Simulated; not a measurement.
Start from Cu in the fcc (Cu type) structure (space group Fm-3m, No. 225).

```
CELL_PARAMETERS angstrom
      0.00000     1.78838     1.78838
      1.78838     0.00000     1.78838
      1.78838     1.78838     0.00000
ATOMIC_POSITIONS crystal
  Cu 0.00000 0.00000 0.00000
```

Method: r2SCAN (PAW; 500 eV plane waves; without spin-orbit coupling).

Before the change:

| Quantity | Value |
|---|---|
| Largest site moment | 0.00 μB |
| Magnetic state | not spin-polarised |

Perturbation: every Cu is replaced by Ni; the structure is relaxed again.

Tabulated Pauling electronegativity and covalent radius: Cu 1.90, 1.32 Å; Ni 1.91, 1.24 Å.

### Question
How does this affect the largest site moment?

### Answer
The largest site moment goes from zero to 0.81 μB. With one atom per cell, the order is ferromagnetic.

The magnetic state is the one reached from the starting moments; the real material's order can differ, and small cells can't hold many antiferromagnetic ones. Whether these cells are dynamically stable was not tested. Spin-polarised in the final run: Ni; the other runs are not.
